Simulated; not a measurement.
Functionals compared on SiH3 on the 1x1 (10-10) surface of wurtzite GaN (cut with top plane Ga + N), one in a 2x1 cell, started at the site 'hollow Ga-Ga-N-N', in the program (plane waves, PAW). The structure was relaxed with PBE; the other rows are single points on it, each with its references at the same level. Cutoff 420 eV (500 eV for r2SCAN). The points keep PBE's geometry, so the relaxation of a polaron and the settling of charge on one site are left out.

Host crystal: wurtzite GaN, with a band gap (PBE, scalar-relativistic without spin-orbit coupling).

Set-up: 36 atoms, 9.3 Å thick at the start under the adsorbate (thin: gaps and levels are the slab's own); mesh 3x4x1; 0.01 eV smearing; dipole correction on; 16 atoms held, the rest relaxed; no symmetry held; spin-polarised, ending with about 0.5 μB a cell; orders that need a larger cell were not tried, no spin-orbit, no U, no dispersion correction. At the end it is bonded to N. In PBE it is, or lies within 0.03 eV of, the lowest of the starts that converged. These notes are the PBE run's. r2SCAN: The program's check for a lower electronic state was not made. Adsorption energies are against SiH4(g) − ½ H2(g). A negative adsorption energy means that the adsorbate is more stable on the surface than in its reference.

```json
[
 {"functional": "PBE", "adsorption energy (eV)": "-0.57", "rough cost of the single point": "–"},
 {"functional": "RPBE", "adsorption energy (eV)": "-0.32", "rough cost of the single point": "around 4 core-minutes (rough)"},
 {"functional": "r2SCAN", "adsorption energy (eV)": "-0.66", "rough cost of the single point": "roughly 7 core-minutes"}
]
```

The program is a quantum-chemistry and plane-wave code.
